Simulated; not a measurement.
Base system: YN in the rock salt structure (space group Fm-3m, No. 225; a = 4.8562 Å).

Structures relaxed with PBEsol, PAW, 420 eV (no spin-orbit coupling).

Base:

Simulated powder pattern, Co Kα, λ = 1.79026 Å (kinematic, ideal powder, no thermal factors, no anomalous dispersion; the 8 strongest lines at most, above 2 %, up to 2θ = 90°):

| 2θ (°) | I/Imax (%) | hkl |
|---|---|---|
| 37.24 | 100 | (111) |
| 43.27 | 92 | (200) |
| 62.85 | 59 | (220) |
| 75.37 | 44 | (311) |
| 79.37 | 20 | (222) |

After one change:

Simulated powder pattern, Co Kα, λ = 1.79026 Å (kinematic, ideal powder, no thermal factors, no anomalous dispersion; the 8 strongest lines at most, above 2 %, up to 2θ = 90°):

| 2θ (°) | I/Imax (%) |
|---|---|
| 37.92 | 100 |
| 44.07 | 91 |
| 64.08 | 58 |
| 76.94 | 44 |
| 81.05 | 20 |

Question: Name the change that was made.
(A) pressure 10 GPa
(B) pressure −1 GPa
(C) pressure −2 GPa
(D) pressure 3 GPa

Answer: A, pressure 10 GPa. Its volume per atom is 13.59 Å³ against 14.31 Å³, and its space group is Fm-3m (No. 225).

The mesh was chosen for an insulator and is coarse for the gapless case. Load acts through the strain it causes; cell and atoms are relaxed under it. No phonon test of stability was made. Competing high-pressure phases were not computed. The base started in P3_121 and relaxed to Fm-3m at this level. The final runs are not spin-polarised.
